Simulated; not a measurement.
Start from CaSe in the rock salt structure (space group Fm-3m, No. 225).

```xyz
2
Lattice="0.0000 2.9343 2.9343 2.9343 0.0000 2.9343 2.9343 2.9343 0.0000" Properties=species:S:1:pos:R:3 pbc="T T T"
Ca     0.0000     0.0000     0.0000
Se     2.9343     2.9343     2.9343
```

Cartesian axes are those of the cell as printed.

Level of theory: PBEsol, PAW, 420 eV (no spin-orbit coupling).

It is then changed as follows: the cell is stretched by 2.50 % along z with no lateral relaxation, atoms relaxed at fixed cell.

**Question.** Predict the stress tensor and what it implies for the stiffness.

**Answer.** Stress of the strained cell less that of the base (GPa, compression positive):
```
  -0.46    0.00    0.00
   0.00   -0.46    0.00
   0.00    0.00   -2.53
```

Then −Δσ_ii/ε with ε = 0.0250 gives secant stiffness values (nonlinear terms included at this strain): C33 ≈ 101 GPa, C13 ≈ 18 GPa and C23 ≈ 18 GPa.

As a check, the harmonic strain energy −½ V₀ Δσ:ε is 5.0 meV/atom; the computed energy rise is 5.3 meV/atom.

Whether these cells are dynamically stable was not tested.
